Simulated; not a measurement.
Input and output of a self-consistent single point for YbB2Ru3 (P6/mmm, 6 atoms in the cell) (unnamed code)

Level of theory: PBEsol, PAW files made with PBE (plane waves; the unnamed code).

Input as run:

Unnamed-code input:
```yaml
crystal:
  lattice:
    - [5.588931, 0.000000, 0.000000]
    - [-2.794466, 4.840157, 0.000000]
    - [0.000000, 0.000000, 2.962003]
  atoms:
    - { symbol: Yb, position_ang: [0.000000, 0.000000, 0.000000] }
    - { symbol: B, position_ang: [2.794468, 1.613384, 0.000000] }
    - { symbol: B, position_ang: [-0.000003, 3.226773, 0.000000] }
    - { symbol: Ru, position_ang: [-1.397233, 2.420078, 1.481002] }
    - { symbol: Ru, position_ang: [2.794465, 0.000000, 1.481002] }
    - { symbol: Ru, position_ang: [1.397232, 2.420078, 1.481002] }
basis:
  ecutwfc: 420.0 eV
kpoints:
  mp_grid: { grid: [6, 6, 9] }
hamiltonian:
  xc: pbesol
  pseudopotentials: { paw: { folder: ./paw }, kind: paw }
scf:
  occupations: { method: fermi_dirac, width: 0.1 eV }
output:
  forces: true
  eigenvalues: true
  stress: true
```

Output (repeated stretches shortened):

```
WARN the atoms were moved onto the symmetric positions of the space group found under crystal.symmetry.tolerance 1.0e-5 (fractional …
WARN dft: RAYON_NUM_THREADS=1 ignored (pool sized by the plan → 1); use --threads N
Pseudopotentials: kind: paw
Pseudopotential: Yb, paw, valence charge 24
Pseudopotential: B, paw, valence charge 3
Pseudopotential: Ru, paw, valence charge 16
Crystal: 6 atoms, lattice volume = 80.126 Å³
Basis set: ecut = 420 eV, 1557 PW (Γ), exchange–correlation on 80×80×40 points (8 copies of the dense FFT grid, shifted against one another)
Bands: 47, of which v1, the nominal top of the filled ones, is band 39 counted from 1 (38 counted from 0)
Symmetry: 24 space group operations
Space group: P6/mmm (ITA 191), of the structure as read, at distance tolerance 4.3e-5 Å
k-points: 35 of 324
PAW frozen core: Yb, regenerated for the run's functional, and the local potential with it
PAW frozen core: B, regenerated for the run's functional, and the local potential with it
PAW frozen core: Ru, regenerated for the run's functional, and the local potential with it
Initial density: superposition of atomic densities (chi_scale 0.1, normalization cell, long waves kept (reshape's long-wave potential 0.01 eV rms))
Initial wavefunctions: pseudopotential atomic-orbital guess
Eigensolver: davidson
Functional: x = pbesol(κ = 0.804, μ = 0.12345679012345678), c = pbesol(β = 0.046)
SCF iter   1: F=—  HF=-31439.397666 eV  |F-HF|=—  |Δ(HF+E_count)|=         —  Δρ=1.56e-1  dr2=2.69e1  ethr=3.10e-3  ⟨swp⟩=6.0  Hψ=6912  notcnv=0
all-band conjugate gradients solve this SCF's bands
preconditioner: auto → Kerker (q_TF=auto, 2.716 Å⁻¹)
SCF iter   2: F=—  HF=-31435.133775 eV  |F-HF|=—  |Δ(HF+E_count)|=    4.26e0  Δρ=7.12e-2  dr2=5.48e0  ethr=3.10e-3  ⟨swp⟩=3.5  Hψ=3762  notcnv=0
SCF iter   3: F=—  HF=-31434.007725 eV  |F-HF|=—  |Δ(HF+E_count)|=    1.13e0  Δρ=2.39e-2  dr2=7.40e-1  ethr=3.10e-3  ⟨swp⟩=3.3  Hψ=3318  notcnv=0  defer=1
SCF iter   4: F=—  HF=-31433.974581 eV  |F-HF|=—  |Δ(HF+E_count)|=   3.31e-2  Δρ=6.28e-3  dr2=7.02e-2  ethr=9.49e-4  ⟨swp⟩=2.6  Hψ=2801  notcnv=0  defer=2
SCF iter   5: F=—  HF=-31433.973284 eV  |F-HF|=—  |Δ(HF+E_count)|=   1.30e-3  Δρ=4.79e-3  dr2=1.19e-2  ethr=9.00e-5  ⟨swp⟩=2.1  Hψ=2861  notcnv=0  defer=2
SCF iter   6: F=—  HF=-31433.970131 eV  |F-HF|=—  |Δ(HF+E_count)|=   3.15e-3  Δρ=2.73e-3  dr2=2.49e-3  ethr=1.53e-5  ⟨swp⟩=2.2  Hψ=2965  notcnv=0  defer=2
SCF iter   7: F=—  HF=-31433.968663 eV  |F-HF|=—  |Δ(HF+E_count)|=   1.47e-3  Δρ=1.06e-3  dr2=6.32e-4  ethr=3.20e-6  ⟨swp⟩=2.1  Hψ=3006  notcnv=0  defer=3
SCF iter   8: F=—  HF=-31433.968592 eV  |F-HF|=—  |Δ(HF+E_count)|=   7.14e-5  Δρ=3.60e-4  dr2=1.73e-4  ethr=8.10e-7  ⟨swp⟩=2.0  Hψ=2817  notcnv=0  defer=4
SCF iter   9: F=—  HF=-31433.968584 eV  |F-HF|=—  |Δ(HF+E_count)|=   7.40e-6  Δρ=1.11e-4  dr2=1.61e-5  ethr=2.22e-7  ⟨swp⟩=2.0  Hψ=2580  notcnv=0  defer=4
SCF iter  10: F=—  HF=-31433.968593 eV  |F-HF|=—  |Δ(HF+E_count)|=   9.06e-6  Δρ=3.62e-5  dr2=1.33e-6  ethr=2.07e-8  ⟨swp⟩=1.9  Hψ=2353  notcnv=0  defer=4
SCF iter  11: F=-31433.968593 eV  HF=-31433.968593 eV  |F-HF|=2.92e-8  |Δ(HF+E_count)|=   3.17e-8  Δρ=8.39e-6  dr2=5.28e-8  ethr=1.28e-10  ⟨swp⟩=8.4  Hψ=11010  notcnv=0
SCF 1 converged in 11 iterations: F = -31433.968593 eV  dr2 = 5.28e-8
SCF converged after 11 iterations
Free energy (F): -31433.968593 eV
Harris-Foulkes:  -31433.968593 eV  (|F-HF|=2.92e-8)
Internal energy: -31433.697024 eV  (E = F + TS)
E sigma→0 (E₀):  -31433.832809 eV
Entropy (-TS):   -0.271569 eV (-45.261 meV/atom)
Fermi energy:    17.726585 eV
--- Per-component energies (eV) ---
  E_band       = -164.254508
  E_kinetic    = 1826.818254
  E_local      = -10239.850074  (includes V_loc(G=0)·N_el)
  E_nonlocal   = 2199.225534
  E_hartree    = 4016.683084
  E_xc         = -735.027318
  E_vxc        = -910.922019  (∫ρ·V_xc dr)
  E_paw        = -17861.229977  (= ΣΔE_a)
  E_vpaw       = -1072.900514  (= ΣTr[D̂ρ^β])
  E_aug_tail   = 0.001807  (compensation charges beyond the density's cutoff)
  E_ewald      = -10642.234865
  E_core_change = 1.916530  (= ΣΔE_core)
  E_smearing   = -0.271569  (= −TS)
  E_closure    = 0.000000  (closes the sum)
  Σ components = -31433.968593   (vs F -31433.968593, Δ=0.00e0)
--- Forces (eV/Å), atoms counted from 1 ---
  atom   1  Yb    -0.00000000    -0.00000000     0.00000000
   [... zero for the other atoms too ...]
  max |Σ_I F_I| component: 9.25e-18 eV/Å
--- Stress (GPa, compression-positive) ---
      -10.794140       0.000000      -0.000000
        0.000000     -10.794140      -0.000000
       -0.000000      -0.000000      -6.071139
  P = ⅓ Tr σ = -9.2198 GPa (-92.198 kbar)
  The stress holds the Pulay correction. Without it, at fixed plane waves, as pw.x and ABINIT print it: P = -9.4092 GPa
--- Band table (eV; the first three rows and the last of 35) ---
  k-point 0: bands = ["-54.5013", "-54.4443", "-54.4443", "-33.5065", "-25.0213", "-24.6077", "-24.6077", "-24.4814", "-24.4175", "-24.4175", "-24.2751", "-24.2751", "-24.1507", "-5.6732", "-5.6732", "-5.2302", "7.6530", "12.0618", "12.0753", [...]
  k-point 1: bands = ["-54.4992", "-54.4423", "-54.4423", "-33.4957", "-25.0177", "-24.6045", "-24.6045", "-24.5094", "-24.4439", "-24.4439", "-24.2727", "-24.2727", "-24.1486", "-5.6553", "-5.6553", "-5.3959", "7.8775", "11.3683", "12.3485", [...]
  k-point 2: bands = ["-54.4938", "-54.4370", "-54.4370", "-33.4680", "-25.0085", "-24.5962", "-24.5962", "-24.5800", "-24.5104", "-24.5104", "-24.2664", "-24.2664", "-24.1432", "-5.7963", "-5.6095", "-5.6095", "8.5069", "10.4496", "12.9506", [...]
  k-point 34: bands = ["-54.4555", "-54.4555", "-54.4272", "-33.4154", "-24.7650", "-24.7650", "-24.6729", "-24.6729", "-24.6338", "-24.5181", "-24.3201", "-24.2189", "-24.2189", "-6.4766", "-5.5164", "-5.5164", "10.2624", "10.2624", "12.5383", [...]
```

The run converged in 11 iterations.

The starting cell comes from a database of computed structures (which also holds hypothetical and non-ambient phases and stackings), without a prior relaxation at this level. Its lattice was rescaled by a random factor within 2.5 % of one. Spin-orbit coupling is off. Spin polarisation is off. With a pressure of about -9 GPa the cell is away from its equilibrium volume at this level. The unnamed code's pressure includes its estimate of the finite-basis (Pulay) stress.
